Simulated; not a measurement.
Given:

```yaml
crystal:
  lattice:
    - [7.90639, 0.00000, 0.00000]
    - [3.95319, 6.84713, 0.00000]
    - [3.95319, -2.28238, 3.26668]
  atoms:
    - { symbol: Cs, position: [0.00000, 0.00000, 0.00000] }
    - { symbol: Pb, position: [0.00000, 0.50000, 0.50000] }
    - { symbol: Cl, position: [0.50000, 0.00000, 0.00000] }
    - { symbol: Cl, position: [0.00000, 0.50000, 0.00000] }
    - { symbol: Cl, position: [0.50000, 0.50000, 0.00000] }
```

No spin polarisation.

Calculations: PBEsol, spin-orbit coupling left out. Γ-centred 6×6×6 mesh, Fermi–Dirac width 0.05 eV.

Predict the hole mass, band gap, gap character and in-plane stress.


- Hole mass = 0.17 mₑ (at T)
- Band gap = 1.80 eV
- Gap character = direct at T
- Mean in-plane stress (compression positive) = +0.1 GPa

Spin-orbit coupling, missing from the scalar runs, can matter with Pb. The cells carry an imposed strain or load. Masses are band curvatures over ±0.01 Å⁻¹ around the edge. Whether these cells are dynamically stable was not tested. The cell was made from CsPbCl$_{3}$ in the cubic perovskite structure (space group Pm-3m, No. 221) by this change: biaxial strain −0.50 %, plane normal [111], relaxed out of plane. Many cubic perovskites are stable only at high temperature; tilts and polar distortions were not tested. This is not the structure that CsPbCl3 has at room temperature and ambient pressure.
